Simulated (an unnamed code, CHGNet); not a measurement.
# Enthalpy of formation of Cu₂ZnSnSe₄ (I-42m, No. 121) at several levels of theory

No measured value is used here.

```json
[
 {"level (code)": "CHGNet-r²SCAN (CHGNet)", "value (eV/atom)": "-0.492"},
 {"level (code)": "LDA (unnamed code)", "value (eV/atom)": "-0.353"},
 {"level (code)": "PBE (unnamed code)", "value (eV/atom)": "-0.394"},
 {"level (code)": "PBEsol (unnamed code)", "value (eV/atom)": "-0.358"},
 {"level (code)": "PBE-D3(BJ) (unnamed code)", "value (eV/atom)": "-0.327"},
 {"level (code)": "PBE-D4 (unnamed code)", "value (eV/atom)": "-0.340"}
]
```

Density-functional levels without +SOC have no spin–orbit coupling, which shifts binding energies of heavy elements. Each level is taken at its own relaxed cell, except that PBE-D4 uses the PBE-D3(BJ) cell of Cu₂ZnSnSe₄. The unnamed code's density-functional and Hartree–Fock values are scalar-relativistic unless marked +SOC, with PAW data made under PBE.

Machine-learned potentials (CHGNet-r²SCAN) are trained on DFT data, which may include these solids.

The unnamed code is a quantum-chemistry and plane-wave program.
